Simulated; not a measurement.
Consider the formation energy of HfB2 (P6/mmm) from the elements. Reaction: 2 B (R-3m) + Hf (hcp) → HfB2 (P6/mmm). Negative: the products are lower in energy. The value is per atom of the solid.

HfB2 (P6/mmm), 3 atoms in the cell, k-point mesh 12×12×10 on the run's own vectors.
```cif
data_B2Hf
_chemical_formula_sum 'Hf1 B2'
_space_group_name_H-M_alt 'P 1'
_space_group_IT_number 1
_cell_length_a 3.14492
_cell_length_b 3.14492
_cell_length_c 3.48754
_cell_angle_alpha 90.000
_cell_angle_beta 90.000
_cell_angle_gamma 120.000
loop_
_space_group_symop_operation_xyz
  'x, y, z'
loop_
_atom_site_label
_atom_site_type_symbol
_atom_site_fract_x
_atom_site_fract_y
_atom_site_fract_z
_atom_site_occupancy
Hf1 Hf 0.00000 0.00000 0.00000 1
B1 B 0.33333 0.66667 0.50000 1
B2 B 0.66667 0.33333 0.50000 1
```

B (R-3m), 12 atoms in the cell, k-point mesh 8×8×8 on the run's own vectors. Conventional cell: a = b = 4.898 Å, c = 12.546 Å, α = β = 90.00°, γ = 120.00°.

Hf (hcp, P6₃/mmc), 2 atoms in the cell, k-point mesh 24×24×12 on the run's own vectors. Conventional cell: a = b = 3.204 Å, c = 5.072 Å, α = β = 90.00°, γ = 120.00°.

All numbers come from an electronic-structure code, plane waves with PAW, its PAW set soft_1, cutoff 420 eV. The structures are at rest with PBE. Neutral cells; Fermi-Dirac smearing of at most 0.10 eV in the solids, energies taken to zero width. A dispersion term (D3(BJ), or D4 for r2SCAN) was computed beside these levels and is taken off wherever the name lacks it. Nuclei at rest; no vibrational terms. Cells are local rest points, mostly with their start's symmetry. The runs are scalar-relativistic, without spin-orbit coupling.

**Question.** Predict the value from PBE.

**Answer.** -1.01 eV/atom, for 2 B (R-3m) + Hf (hcp) → HfB2 (P6/mmm).
